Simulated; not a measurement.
Consider a (110) superlattice of 3 layers of Ge and 1 of CuCl (both in the zinc blende type), in-plane lattice that of Ge; the cell holds Ge6Cu1Cl1; the substrate's cell, relaxed on its own mesh, departs from cubic by 0.3 %.

The numbers are results of PBE (plane waves to 420 eV, PAW), not measurements. No spin–orbit coupling; PBE gaps are too small against experiment. Its k-point mesh 8×6×4, Fermi–Dirac width 0.01 eV.

Q: Predict its period and gap.

A: 
| Property | Value |
|---|---|
| period | 8.21 Å |
| in-plane lattice vector | 4.078 Å |
| strain of bulk CuCl held on this lattice, in plane and along the normal | +6.32 and +6.02 %, then -6.94 % |
| PBE gap of the superlattice over the mesh and listed points off it | closed, bands overlapping by 0.6 eV, a closing that PBE's small gaps can cause |
